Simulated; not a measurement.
The (10-10) surface of 2H silicon carbide (a metastable polymorph) in its 1x1 cell (cut with top plane C + Si, bottom plane C + Si), relaxed from an ideal cut (the real face may reconstruct), outermost plane spacing 0.89 Å in the ideal cut, from a spin-polarised start

Computed with PBE (plane waves to 420 eV, PAW).

Set-up: 20 atoms, C10Si10, 11.6 Å thick at the start; mesh 8x5x1; 0.025 eV smearing; dipole correction on; all atoms relaxed; symmetry of the start imposed; spin-polarised from one start with parallel moments (other orders not tried), no spin-orbit, no U. The starting moment vanished.

```
Item                                                                                                  Value
-------------------------------------------------------------------  --------------------------------------
surface energy (mean of both faces)                                                               2.34 J/m²
surface energy before relaxation                                                                  3.03 J/m²
ionisation potential (bulk valence edge below the top vacuum level)                                 5.60 eV
electron affinity (the ionisation potential less the bulk band gap)                                 3.29 eV
energy released by relaxation                                                                       1.34 eV
magnetic moment of the cell                                                                         0.00 μB
cost                                                                 about 10 core-minutes (a rough figure)
```
